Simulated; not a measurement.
## TaS2 (P6₃/mmc, No. 194): equilibrium volume per atom by level of theory

Task: Put these levels in order of the equilibrium volume per atom that they give for TaS2 (P6₃/mmc, No. 194), smallest first: LDA, PBE, PBE-D3(BJ).

Result: LDA (17.83 Å³/atom), PBE-D3(BJ) (18.45 Å³/atom), PBE (22.43 Å³/atom)

Density-functional levels without +SOC have no spin–orbit coupling. The program's density-functional and Hartree–Fock values are scalar-relativistic unless marked +SOC, with PAW data made under PBE.
